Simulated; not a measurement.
Data:

```yaml
crystal:
  lattice:
    - [2.00885, 1.15981, 3.32465]
    - [-2.00885, 1.15981, 3.32465]
    - [0.00000, -2.31962, 3.32465]
  atoms:
    - { symbol: Ge, position: [0.00229, 0.00229, 0.00229] }
    - { symbol: Te, position: [0.51872, 0.51872, 0.51872] }
```

Method: r2SCAN with spin-orbit coupling, rigid bands (plane waves, PAW). Condition of this run: hydrostatic pressure 10 GPa (the target of the relaxation). How the cell was made: cell and atoms relaxed with r2SCAN, then loaded as said.

Q: Is this a good metal at this level?

A: No. No gap is resolved, and few carriers conduct, as in a semimetal or a zero-gap semiconductor. N(E_F) = 0.071 states/eV a cell at 300 K and the Drude plasma energy along the best axis is 1.30 eV, several times under that of a simple or noble metal.
